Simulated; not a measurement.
An ideal cubic perovskite cell is held by its symmetry; such compounds can tilt or shift off centre at room temperature. Cubic CsPbI3 is a high-temperature phase, not the one stable at ambient conditions.

The gap is the functional's own. No spin-orbit coupling. Mid-gap values are interpolated on the energy grid.

A. Na2O (Fm-3m, anti-fluorite, 3 atoms a cell, 13.8 Å³ an atom), along the normal of (001)
B. GaCuS$_{2}$ (I-42d, chalcopyrite, 8 atoms a cell, 18.6 Å³ an atom), along the normal of (110)
C. CsPbI3 (Pm-3m, cubic perovskite, 5 atoms a cell, 49.4 Å³ an atom), along the normal of (001)
D. RbI (Fm-3m, rock salt, 2 atoms a cell, 50.3 Å³ an atom), along the normal of (001)

Problem. Put the candidates in order of mid-gap decay constant of the slowest evanescent state, highest first, for r2SCAN run with an electronic-structure code.

Solution. D (0.31 1/Å), A (0.27 1/Å), B (0.12 1/Å), C (0.09 1/Å)
